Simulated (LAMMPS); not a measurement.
Simulation of a melt made from Mo (bcc), 250 atoms, at 3620 K and 0 GPa, brought to that temperature within a few picoseconds.

Computed with MD with a machine-learned potential, pair style snap, file Mo_Zuo_JPCA2020.quadratic.snap (LAMMPS).

```json
{
  "state_found": "slow or partial motion within 18 ps, no clear phase",
  "density": "6.187 ± 0.007 g/cm³",
  "volume_per_atom": "25.75 ± 0.03 Å³",
  "enthalpy_per_atom": "-10.64 ± 0.01 eV",
  "first peak of g(r)": "2.53 Å, height 2.7",
  "coordination_number": "4.17 (counted to 3.26 Å)",
  "most common Mo-Mo-Mo angle": "in the 3° bin centred on 106.5° (mean of all 107°)",
  "mean_frequency_of_the_velocity_spectrum": "6.7 THz",
  "cost": "very roughly 28 core-minutes"
}
```

Potential: file Mo_Zuo_JPCA2020.quadratic.snap of the LAMMPS distribution; its header cites Y. Zuo, C. Chen, X, Li, Z. Deng, Y. Chen, J. Behler, G. Csányi, A. V. Shapeev, A. P. Thompson, M. A. Wood, S. P. Ong, "Performance and Cost Assessment of Machine Learning Interatomic Potentials" J. Phys. Chem. A 124, 4, 731-745 (2020).

Caution: enthalpy drifts during the constant-pressure average: a transition or slow ageing; fluctuation values are void.

States go by the mean squared displacement: a species diffuses where it passes 1.5 Å², still rises and gives D over 1e-6 cm²/s; a crystal has left its structure where atoms lie 0.35 Å off their sites on average or a cubic box changes its shape by 3 %.

The open, roughly fourfold network is a failure of this potential, not the structure of molten Mo, which is a dense metal with far more neighbours per atom. The potential even puts the network's mean potential energy (-11.10 eV per atom, hot) below that of the bcc crystal at 0 K (-10.85 eV per atom).

Uncertainties are statistical and leave out the potential's own error.

| angle (°) | probability per degree, Mo-Mo-Mo |
|---|---|
| 37.50 | 0.0000 |
| 40.50 | 0.0001 |
| 43.50 | 0.0009 |
| 46.50 | 0.0016 |
| 49.50 | 0.0019 |
| 52.50 | 0.0022 |
| 55.50 | 0.0019 |
| 58.50 | 0.0014 |
| 61.50 | 0.0011 |
| 64.50 | 0.0010 |
| 67.50 | 0.0013 |
| 70.50 | 0.0011 |
| 73.50 | 0.0015 |
| 76.50 | 0.0018 |
| 79.50 | 0.0029 |
| 82.50 | 0.0037 |
| 85.50 | 0.0050 |
| 88.50 | 0.0074 |
| 91.50 | 0.0110 |
| 94.50 | 0.0148 |
| 97.50 | 0.0211 |
| 100.5 | 0.0249 |
| 103.5 | 0.0296 |
| 106.5 | 0.0311 |
| 109.5 | 0.0296 |
| 112.5 | 0.0275 |
| 115.5 | 0.0241 |
| 118.5 | 0.0193 |
| 121.5 | 0.0149 |
| 124.5 | 0.0122 |
| 127.5 | 0.0094 |
| 130.5 | 0.0068 |
| 133.5 | 0.0049 |
| 136.5 | 0.0036 |
| 139.5 | 0.0025 |
| 142.5 | 0.0021 |
| 145.5 | 0.0016 |
| 148.5 | 0.0012 |
| 151.5 | 0.0011 |
| 154.5 | 0.0008 |
| 157.5 | 0.0005 |
| 160.5 | 0.0004 |
| 163.5 | 0.0004 |
| 166.5 | 0.0002 |
| 169.5 | 0.0001 |
| 172.5 | 0.0002 |
| 175.5 | 0.0001 |
| 178.5 | 0.0000 |
